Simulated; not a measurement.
A computed series for CdSe: alloy series

Start from CdSe in the zinc blende structure (space group F-43m, No. 216; a = 6.1963 Å).

The other end (x = 1) is CdAs in the zinc blende structure (space group F-43m, No. 216; a hypothetical phase, not in the database extracts checked): 28.84 Å³/atom, gap zero; this end may not be an ambient phase.

As replaces a fraction x of Se; each row is one arrangement (x, atoms in the cell, starting space group or random), fully relaxed.

Level of theory: PBE (PAW, no spin-orbit coupling).

Candidates:
(a) x(As) = 0.667, 6 atoms, P3m1
(b) x(As) = 0.5, 8 atoms, I-42d
(c) x(As) = 0.25, 8 atoms, R3m
(d) x(As) = 0.5, 8 atoms, R3m

Before the change:

```
Item               Result
---------------  --------
Volume per atom  29.74 Å³
```

### Question
Order them by volume per atom, highest first.

### Answer
(c) x(As) = 0.25, 8 atoms, R3m (29.55 Å³), (b) x(As) = 0.5, 8 atoms, I-42d (29.41 Å³), (d) x(As) = 0.5, 8 atoms, R3m (29.28 Å³), (a) x(As) = 0.667, 6 atoms, P3m1 (29.00 Å³)

Each cell is one ordered arrangement of few atoms, which overstates ordering effects compared with a random alloy. No phonon test of stability was made. The final runs are not spin-polarised. An odd electron count without spin: CdAs and Cd4AsSe3.
